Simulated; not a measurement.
Output of an unnamed-code run (abridged):

```
WARN basis.ecutwfc = 420 eV, the default
WARN dft: RAYON_NUM_THREADS=1 ignored (pool sized by the plan → 1); use --threads N
Pseudopotentials: kind: paw
Pseudopotential: Cl, paw, valence charge 7
Pseudopotential: K, paw, valence charge 9
Crystal: 8 atoms, lattice volume = 465.729 Å³
Basis set: ecut = 420 eV, 9223 PW (Γ), exchange–correlation on 60×90×320 points (8 copies of the dense FFT grid, shifted against one another)
Bands: 40, of which v1, the nominal top of the filled ones, is band 32 counted from 1 (31 counted from 0)
Symmetry: 16 space group operations
Space group: P4/nmm (ITA 129), of the structure as read, at distance tolerance 7.8e-5 Å
k-points: 21 of 100
Initial density: superposition of atomic densities (neutral atoms: chi_scale 0, normalization atom)
Initial wavefunctions: pseudopotential atomic-orbital guess
Eigensolver: davidson
Functional: x = pbe(κ = 0.804, μ = 0.2195149727645171), c = pbe(β = 0.06672455060314922)
SCF iter   1: F=—  HF=-10486.326798 eV  |F-HF|=—  |Δ(HF+E_count)|=         —  Δρ=2.02e-2  dr2=5.14e0  ethr=3.10e-3  ⟨swp⟩=12.0  Hψ=4293  notcnv=0
all-band conjugate gradients solve this SCF's bands
preconditioner: auto → Resta (q_TF=auto, 1.960 Å⁻¹)
SCF iter   2: F=—  HF=-10484.632920 eV  |F-HF|=—  |Δ(HF+E_count)|=    1.69e0  Δρ=7.42e-3  dr2=4.34e-1  ethr=3.10e-3  ⟨swp⟩=3.3  Hψ=1843  notcnv=0  defer=43
SCF iter   3: F=—  HF=-10484.594802 eV  |F-HF|=—  |Δ(HF+E_count)|=   3.81e-2  Δρ=3.50e-3  dr2=7.06e-2  ethr=6.78e-4  ⟨swp⟩=4.6  Hψ=1631  notcnv=0  defer=41
SCF iter   4: F=—  HF=-10484.606898 eV  |F-HF|=—  |Δ(HF+E_count)|=   1.21e-2  Δρ=3.42e-4  dr2=3.90e-4  ethr=1.10e-4  ⟨swp⟩=3.1  Hψ=1261  notcnv=0  defer=42
SCF iter   5: F=—  HF=-10484.607360 eV  |F-HF|=—  |Δ(HF+E_count)|=   4.62e-4  Δρ=9.32e-5  dr2=5.66e-5  ethr=6.09e-7  ⟨swp⟩=2.6  Hψ=1471  notcnv=0  defer=38
SCF iter   6: F=—  HF=-10484.607403 eV  |F-HF|=—  |Δ(HF+E_count)|=   4.31e-5  Δρ=2.38e-5  dr2=3.61e-6  ethr=8.84e-8  ⟨swp⟩=2.0  Hψ=1363  notcnv=0  defer=38
SCF iter   7: F=—  HF=-10484.607404 eV  |F-HF|=—  |Δ(HF+E_count)|=   9.09e-7  Δρ=5.80e-6  dr2=1.66e-7  ethr=5.65e-9  ⟨swp⟩=2.0  Hψ=1305  notcnv=0  defer=38
SCF iter   8: F=-10484.607404 eV  HF=-10484.607404 eV  |F-HF|=4.05e-9  |Δ(HF+E_count)|=   9.92e-8  Δρ=1.36e-6  dr2=9.06e-9  ethr=1.56e-10  ⟨swp⟩=16.0  Hψ=5283  notcnv=0
SCF 1 converged in 8 iterations: F = -10484.607404 eV  dr2 = 9.06e-9
SCF converged after 8 iterations
Free energy (F): -10484.607404 eV
Harris-Foulkes:  -10484.607404 eV  (|F-HF|=4.05e-9)
Internal energy: -10484.607404 eV  (E = F + TS)
E sigma→0 (E₀):  -10484.607404 eV
Fermi energy:    0.296305 eV
--- Per-component energies (eV) ---
  E_band       = -735.908061
  E_kinetic    = 1633.311507
  E_local      = -19874.841494  (includes V_loc(G=0)·N_el)
  E_nonlocal   = 175.431116
  E_hartree    = 9295.734930
  E_xc         = -975.209102
  E_vxc        = -1132.082847  (∫ρ·V_xc dr)
  E_paw        = -5765.090742  (= ΣΔE_a)
  E_vpaw       = -129.199688  (= ΣTr[D̂ρ^β])
  E_aug_tail   = 0.000413  (compensation charges beyond the density's cutoff)
  E_ewald      = 5026.055967
  E_smearing   = -0.000000  (= −TS)
  E_closure    = -0.000000  (closes the sum)
  Σ components = -10484.607404   (vs F -10484.607404, Δ=0.00e0)
--- Forces (eV/Å), atoms counted from 1 ---
  atom   1  Cl     0.00000000     0.00000000    -0.02624382
  atom   2  Cl     0.00000000     0.00000000    -0.08576774
  atom   3  Cl     0.00000000     0.00000000     0.08576774
  atom   4  Cl     0.00000000     0.00000000     0.02624382
  atom   5  K      0.00000000     0.00000000    -0.01388370
  atom   6  K      0.00000000     0.00000000     0.02311874
  atom   7  K      0.00000000     0.00000000    -0.02311874
  atom   8  K      0.00000000     0.00000000     0.01388370
  max |Σ_I F_I| component: 1.39e-17 eV/Å
--- Stress (GPa, compression-positive) ---
        0.070717       0.000000       0.000000
        0.000000       0.070717       0.000000
        0.000000       0.000000       0.246470
  P = ⅓ Tr σ = 0.1293 GPa (1.293 kbar)
  The stress holds the Pulay correction. Without it, at fixed plane waves, as pw.x and ABINIT print it: P = 0.1282 GPa
--- Band table (eV; the first three rows and the last of 21) ---
  k-point 0: bands = ["-29.8848", "-29.8848", "-29.5599", "-29.5531", "-14.5391", "-14.5086", "-14.3366", "-14.3184", "-13.4145", "-13.3964", "-13.3458", "-13.3458", "-13.3457", "-13.3457", "-13.0674", "-13.0674", "-13.0395", "-13.0395", "-13.0314", [...]
  k-point 1: bands = ["-29.8844", "-29.8844", "-29.5594", "-29.5529", "-14.5521", "-14.5236", "-14.3597", "-14.3426", "-13.4146", "-13.3981", "-13.3442", "-13.3441", "-13.3210", "-13.3201", "-13.0650", "-13.0525", "-13.0472", "-13.0385", "-13.0020", [...]
  k-point 2: bands = ["-29.8836", "-29.8836", "-29.5580", "-29.5525", "-14.5849", "-14.5617", "-14.4153", "-14.4014", "-13.4138", "-13.4012", "-13.3399", "-13.3398", "-13.2628", "-13.2592", "-13.0588", "-13.0414", "-13.0362", "-13.0250", "-12.9506", [...]
  k-point 20: bands = ["-29.8783", "-29.8783", "-29.5499", "-29.5499", "-14.4707", "-14.4707", "-14.2804", "-14.2804", "-13.4132", "-13.4132", "-13.4129", "-13.4129", "-13.3887", "-13.3887", "-13.1435", "-13.1435", "-13.1006", "-13.1006", [...]
```

The structure:

```
CELL_PARAMETERS angstrom
      4.45883     0.00000     0.00000
     -4.45883     4.45883     0.00000
      0.00000     0.00000    23.42570
ATOMIC_POSITIONS crystal
  Cl 0.00000 0.50000 0.43294
  Cl 0.00000 0.00000 0.29882
  Cl 0.00000 0.50000 0.70118
  Cl 0.00000 0.00000 0.56706
  K  0.00000 0.00000 0.43294
  K  0.00000 0.50000 0.29882
  K  0.00000 0.00000 0.70118
  K  0.00000 0.50000 0.56706
```

Write an input that gives this output.

Other spellings and defaults could give the same log, and not every line can be read from it. The input that was run (DFT, PBE, plane waves, PAW files):

Unnamed-code input:
```yaml
crystal:
  lattice:
    - [4.458826, 0.000000, 0.000000]
    - [-4.458826, 4.458826, 0.000000]
    - [0.000000, 0.000000, 23.425700]
  atoms:
    - { symbol: Cl, position_ang: [-2.229413, 2.229413, 10.141899] }
    - { symbol: Cl, position_ang: [0.000000, 0.000000, 6.999997] }
    - { symbol: Cl, position_ang: [-2.229413, 2.229413, 16.425703] }
    - { symbol: Cl, position_ang: [0.000000, 0.000000, 13.283801] }
    - { symbol: K, position_ang: [0.000000, 0.000000, 10.141899] }
    - { symbol: K, position_ang: [-2.229413, 2.229413, 6.999997] }
    - { symbol: K, position_ang: [0.000000, 0.000000, 16.425703] }
    - { symbol: K, position_ang: [-2.229413, 2.229413, 13.283801] }
kpoints:
  mp_grid:
    grid: [10, 10, 1]
hamiltonian:
  xc: pbe
  pseudopotentials:
    paw: { folder: ./paw }
    kind: paw
scf:
  occupations:
    method: fermi_dirac
    width: 0.1 eV
output:
  forces: true
  eigenvalues: true
  stress: true
```

The starting cell comes from a database of computed structures (which also holds hypothetical and non-ambient phases and stackings), without a prior relaxation at this level. The slab is cut from that crystal, and its faces are unrelaxed. Its lattice was rescaled in the plane by a random factor within 2.5 % of one. Spin polarisation is off, which suits this (001) slab of rock-salt KCl: its ions have closed shells, and its faces are nonpolar.

The unnamed code is a quantum-chemistry and plane-wave program.
